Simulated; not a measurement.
Start from Mo in the bcc (W type) structure (space group Im-3m, No. 229; relaxed with 0.1 eV smearing).

```xyz
1
Lattice="-1.5806 1.5806 1.5806 1.5806 -1.5806 1.5806 1.5806 1.5806 -1.5806" Properties=species:S:1:pos:R:3 pbc="T T T"
Mo     0.0000     0.0000     0.0000
```

Cartesian axes are those of the cell as printed.

Calculations: PBE, without spin-orbit coupling.

For the base:

```
Quantity                        Result
-----------------------------  -------
Shortest interatomic distance  2.738 Å
Band gap                          zero
Pressure                       0.0 GPa
```

It is then changed as follows: tensor shear ε_xy = +0.86 % (engineering shear γ = 0.0172); the atoms relax in the strained cell.

Task: How does this affect the energy relative to the base?

Result: The energy rises by 1.4 meV/atom.

Task: What happens to the shortest interatomic distance?

Result: The shortest interatomic distance shrinks by 0.016 Å to 2.722 Å.

Task: What happens to the band gap?

Result: The band gap is still zero.

Task: What happens to the pressure?

Result: The pressure (mean of the normal stresses, compression positive) stays essentially unchanged (0.0 GPa against 0.1 GPa).

Whether these cells are dynamically stable was not tested. All final runs are without spin polarisation.
